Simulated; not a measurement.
# HgTe: element substitutions

Start from HgTe in the zinc blende structure (space group F-43m, No. 216).

```xyz
2
Lattice="0.0000 3.3253 3.3253 3.3253 0.0000 3.3253 3.3253 3.3253 0.0000" Properties=species:S:1:pos:R:3 pbc="T T T"
Te     4.9880     4.9880     4.9880
Hg     0.0000     0.0000     0.0000
```

Each row replaces one element on all its sites; cell and atoms are relaxed.

The values are results of PBE (plane waves to 420 eV, PAW, without spin-orbit coupling), earlier PAW set, not measurements.

| variant | shortest interatomic distance | density |
|---|---|---|
| base | 2.880 Å | 7.41 g/cm³ |
| Hg → Au | … | 8.73 g/cm³ |
| Te → H | 2.175 Å | 10.57 g/cm³ |
| Te → Sb | … | 7.65 g/cm³ |
| Hg → Pd | 2.618 Å | 7.03 g/cm³ |

Complete the table.


- Hg → Au, shortest interatomic distance: 2.717 Å
- Te → Sb, shortest interatomic distance: 2.832 Å

No phonon test of stability was made. As relaxed here, AuTe, HgH, HgSb and PdTe are hypothetical phases, not in the database extracts checked. All final runs are without spin polarisation. An odd electron count without spin: AuTe, HgH and HgSb. PdTe has a high density of states at the Fermi level and may be magnetic at this level.

The program is a code for electronic structure.
